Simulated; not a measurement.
The reference is InAs in the zinc blende structure (space group F-43m, No. 216; a = 6.0869 Å). Axes: x, y, z lie along the cube axes.

Perturbation: strain tensor (xx, yy, zz, yz, xz, xy) = (+0.16, −0.42, −1.07, −0.68, −0.95, +0.47) %, atoms relaxed at fixed cell.

Levels (PAW): PBEsol (420 eV, no spin-orbit coupling); r2SCAN (500 eV, no spin-orbit coupling); HSE06 (420 eV, spin-orbit coupling left out); PBEsol+SOC (420 eV, spin-orbit coupling included); HSE06+SOC (420 eV, with spin-orbit coupling).

One geometry, relaxed with PBEsol, under each level:

Notes on the quantities. band gap:  uncertain under PBEsol+SOC, where the highest filled level lies off Γ, as with inverted bands.

The valence-band top lists the three highest levels at Γ (Kramers pairs under SOC), from the VBM.

| level | band gap | lowest conduction level above the VBM at special points | valence-band top at Γ | pressure |
|---|---|---|---|---|
| PBEsol | under 0.05 eV | Γ 0.03 eV; R 0.71 eV; Z 0.74 eV; Y 0.79 eV | – | 0.78 GPa |
| r2SCAN | 0.13 eV | Γ 0.13 eV; R 1.12 eV; Z 1.15 eV; Y 1.20 eV | – | 1.48 GPa |
| HSE06 | 0.41 eV | Γ 0.41 eV; R 1.44 eV; Z 1.47 eV | – | – |
| PBEsol+SOC | under 0.05 eV | Γ 0.03 eV; R 0.63 eV; Z 0.65 eV; Y 0.70 eV | – | 0.73 GPa |
| HSE06+SOC | [?] | [?] | [?] | – |

Problem. Give the withheld HSE06+SOC results.

Solution. 
- HSE06+SOC, band gap: 0.31 eV
- HSE06+SOC, lowest conduction level above the VBM at special points: Γ 0.31 eV; R 1.34 eV; Z 1.37 eV
- HSE06+SOC, valence-band top at Γ: 0.00, -0.11, -0.47 eV

The other levels were not relaxed again; they use the same geometry. The hybrid gap comes from the SCF mesh plus the semilocal run's edge points and a few special points and is an upper bound. Differences between runs with and without spin-orbit coupling are approximate. Relaxations can't break the symmetry they start with, and stability was not tested. A zero or small gap at this level can be the functional's error rather than a property of the material. Labels are those of the standard path for the cell's own space group.
